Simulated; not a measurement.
**LiOsO3: element substitutions**

Take LiOsO3 (space group R3c, No. 161; a cell from a computed database, its experimental status unchecked) as the base.

```yaml
crystal:
  lattice:
    - [2.51482, 1.45193, 4.40634]
    - [-2.51482, 1.45193, 4.40634]
    - [0.00000, -2.90386, 4.40634]
  atoms:
    - { symbol: Li, position: [0.71501, 0.71501, 0.71501] }
    - { symbol: Li, position: [0.21501, 0.21501, 0.21501] }
    - { symbol: Os, position: [0.50002, 0.50002, 0.50002] }
    - { symbol: Os, position: [0.00002, 0.00002, 0.00002] }
    - { symbol: O, position: [0.38073, 0.12075, 0.75566] }
    - { symbol: O, position: [0.75566, 0.38073, 0.12075] }
    - { symbol: O, position: [0.12075, 0.75566, 0.38073] }
    - { symbol: O, position: [0.25566, 0.62075, 0.88073] }
    - { symbol: O, position: [0.88073, 0.25566, 0.62075] }
    - { symbol: O, position: [0.62075, 0.88073, 0.25566] }
```

Each row replaces one element on all its sites; cell and atoms are relaxed.

Level of theory: PBEsol (PAW, scalar-relativistic without spin-orbit coupling).

```csv
case,band gap,space group,density
base,zero,R3c (No. 161),8.43 g/cm³
O → F,0.84 eV,R-3c (No. 167),7.93 g/cm³
Li → Na,zero,R-3c (No. 167),8.01 g/cm³
Li → K,zero,___,___
```

**Question.** What belongs in the blanks?

**Answer.** 
- Li → K, space group: Pm-3m (No. 221)
- Li → K, density: 7.95 g/cm³

Spin-orbit coupling, missing from the scalar runs, can matter with Os. Stability against distortions was not tested. As relaxed here, LiOsF3 is a hypothetical phase, not in the database extracts checked. For NaOsO3 and KOsO3 in this form, whether it has been made was not checked. Starting moments died away, wholly or in part, for the base and Li → Na; another magnetic solution may exist. No Hubbard U is applied, and correlation can decide whether such a compound is a metal. The final runs are not spin-polarised. An odd electron count without spin: KOsO3.
